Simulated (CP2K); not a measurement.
# Several settings converged on a (001) slab of Mg (cut from a parent of space group no. 194; 2 atoms in the cell)

```
Mg
1.0
    3.20037     0.00000     0.00000
   -1.60018     2.77160     0.00000
    0.00000     0.00000    16.59721
Mg
2
Direct
  0.66667   0.33333   0.57824
  0.33333   0.66667   0.42176
```

Base method: LDA (Pade form), GPW, DZVP-MOLOPT-SR-GTH basis, GTH-PADE potentials (GTH_POTENTIALS) in CP2K.

Base settings: CUTOFF = 1000 Ry; REL_CUTOFF = 50 Ry; SMEAR/METHOD = FERMI_DIRAC; ELECTRONIC_TEMPERATURE = 1160.45 K; KPOINTS/SCHEME = MONKHORST-PACK 6 6 1; GAMMA_CENTERED = T; XC_FUNCTIONAL = PADE; Mg/BASIS_SET = DZVP-MOLOPT-SR-GTH-q10; Mg/POTENTIAL = GTH-PADE-q10; METHOD = GPW.

**The vacuum**

The mesh stays at the base's, so the ladder's end is converged at best in this setting alone.

Only quantities that move along the ladder and can be compared are tabulated; forces are left out, as grid noise moves with the cell.

All rows have a single k-point along the surface normal. At thin vacuum neighbouring slabs overlap and would need more, so those rows mix the slabs' interaction with a k-point error, and their size and sign are not those of the interaction alone.

| vacuum between outermost atoms (Å) | free energy less the last step's (meV/atom) |
|---|---|
| 3.0 | 154.37 |
| 4.0 | 20.38 |
| 5.0 | -12.19 |
| 6.0 | -12.89 |
| 7.0 | -6.05 |
| 8.0 | -1.42 |
| 10.0 | -1.05 |
| 12.0 | -0.27 |
| 14.0 | -2.28 |
| 17.0 | -0.28 |
| 20.0 | -1.65 |
| 30.0 | 0.00 |

Smallest vacuum between outermost atoms (Å) that holds the free energy within 5 meV/atom of the last step, with all finer ones: 8.0; the step before is off by 6.1 meV/atom.

Two neighbours can agree and both be off: 5.0 and 6.0 differ by 0.70 meV/atom in the free energy, yet lie about 13 meV/atom from the last step.

**The k-point mesh**

Moved along: GAMMA_CENTERED.

Only quantities that move along the ladder and can be compared are tabulated.

| KPOINTS/SCHEME | free energy less the last step's (meV/atom) | largest difference of a force vector from the last step's (eV/Å) |
|---|---|---|
| MONKHORST-PACK 2 2 1 | 559.71 | 1.519 |
| MONKHORST-PACK 3 3 1 | 107.35 | 0.275 |
| MONKHORST-PACK 4 4 1 | -46.01 | 0.030 |
| MONKHORST-PACK 5 5 1 | -4.38 | 0.207 |
| MONKHORST-PACK 6 6 1 | 65.51 | 0.271 |
| MONKHORST-PACK 7 7 1 | -37.96 | 0.059 |
| MONKHORST-PACK 9 9 1 | 9.51 | 0.061 |
| MONKHORST-PACK 10 10 1 | -4.12 | 0.053 |
| MONKHORST-PACK 12 12 1 | 4.70 | 0.098 |
| MONKHORST-PACK 14 14 1 | 6.68 | 0.028 |
| MONKHORST-PACK 16 16 1 | -0.95 | 0.029 |
| MONKHORST-PACK 19 19 1 | -1.28 | 0.030 |
| MONKHORST-PACK 26 26 1 | 0.92 | 0.003 |
| MONKHORST-PACK 30 30 1 | 0.00 | 0.000 |

Coarsest KPOINTS/SCHEME that holds the forces within 0.02 eV/Å of the last step, with all finer ones: MONKHORST-PACK 26 26 1; the step before is off by 0.030 eV/Å.

Coarsest KPOINTS/SCHEME that holds the free energy within 2 meV/atom of the last step, with all finer ones: MONKHORST-PACK 16 16 1; the step before is off by 6.7 meV/atom.

**The cutoff of the density grid**

The mesh stays at the base's, so the ladder's end is converged at best in this setting alone.

Only quantities that move along the ladder and can be compared are tabulated.

```tsv
CUTOFF	free energy less the last step's (meV/atom)	largest difference of a force vector from the last step's (eV/Å)
500 Ry	-3.02	0.333
600 Ry	-15.66	0.159
700 Ry	-8.07	0.422
850 Ry	0.97	0.004
1000 Ry	-0.23	0.015
1200 Ry	-1.05	0.096
1500 Ry	-0.14	0.036
2000 Ry	0.00	0.000
```

Coarsest CUTOFF that holds the forces within 0.02 eV/Å: not settled: the last two steps still differ by 0.036 eV/Å, over half the tolerance, so the ladder does not show it.

Coarsest CUTOFF that holds the free energy within 5 meV/atom of the last step, with all finer ones: 850 Ry; the step before is off by 8.1 meV/atom.

On the base run: the starting cell has typed, rounded lattice constants, without a prior relaxation at this level. The slab is cut from that crystal, and its faces are unrelaxed. Its lattice was rescaled by up to half a per cent. Values carry the incompleteness of an atom-centred basis.

Left out of this page: 1 run of the series outside the window shown, repeating another row's setting, or not comparable.
